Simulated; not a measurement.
Take Ca(OH)2 (space group P-3m1, No. 164; a = 3.5612 Å, c = 4.7677 Å; layered) as the base. Axes: x lies along a and z along c of the hexagonal cell.

Perturbation: tensile biaxial strain of 2.14 % in the plane normal to [001], as in epitaxy on a mismatched substrate; the out-of-plane cell vector and the atoms relax.

Levels (PAW): PBEsol (420 eV, scalar-relativistic without spin-orbit coupling); HSE06 (420 eV, no spin-orbit coupling).

The geometry is relaxed with PBEsol.

| Property | Value |
|---|---|
| PBEsol band gap | 4.02 eV |

What does HSE06 give at this geometry for the band gap?

The band gap goes up by 1.89 eV, from 4.02 eV to 5.91 eV.

Single points use the geometry relaxed with PBEsol. No phonon test of stability was made. No dispersion term is included in the PBEsol runs.
